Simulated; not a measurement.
Au on the Zn site (Au_Zn) in zinc-blende ZnS (start: the Zn site; 64-site cell, 2×2×2 shifted sampling). Level of theory: PBE, PAW (plane waves to 420 eV). Total energies of the localised charge states, counted from that of charge 0, and their image corrections (point charge with alignment); the host's valence-band maximum lies at 5.506 eV on the cells' energy zero and its gap is 2.01 eV.

```tsv
charge	moment (μB)	E − E(first) (eV)	correction (eV)
0	1.0	0.000	0.000
−1	not spin-polarised	6.084	0.042
```

Derive the transition levels above the valence-band maximum and say which of them are thermodynamic.

A level is the Fermi energy at which two charges have equal formation energy: ε(q/q′) = [E(q′) + corr(q′) − E(q) − corr(q)] / (q − q′) − E_VBM.
ε(0/−1) = [(6.084 + 0.042) − (0.000 + 0.000)] / 1 − 5.506 = 0.62 eV
Thermodynamic levels at least 0.1 eV inside the gap: (0/−1) at 0.62 eV. They hold to tenths of an eV in this cell. Charges with a result: +1, 0, −1. Others weren't obtained, and one of them could lie lower, also by skipping a charge. Charge +1 was started only from zero moment, and there the carrier sat in host band states, so no level is given for it. A high-spin state with two holes on the defect wasn't tried and could add a donor level.
